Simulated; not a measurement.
Take W3N4 (space group Pm-3m, No. 221; a = 4.179 Å) as the base. Axes: x, y, z lie along the cube axes.

All numbers come from an electronic-structure code, PBEsol, PAW, cutoff 420 eV, no SOC.

Before the change:

```
Quantity                         Value
-----------------------------  -------
Shortest interatomic distance  2.090 Å
```

Now apply this change: uniaxial strain ε_yy = +1.76 %, all other strain components held at zero, atoms relaxed at fixed cell.

Q: How does this affect the shortest interatomic distance and energy relative to the base?

A: The shortest interatomic distance stays 2.090 Å; the energy goes up by 8.0 meV/atom.

Without a gap, meshes like the base's 11×11×11 leave anisotropic stresses uncertain by several tenths of a GPa, and small strain energies with them. No phonon test of stability was made. All final runs are without spin polarisation.
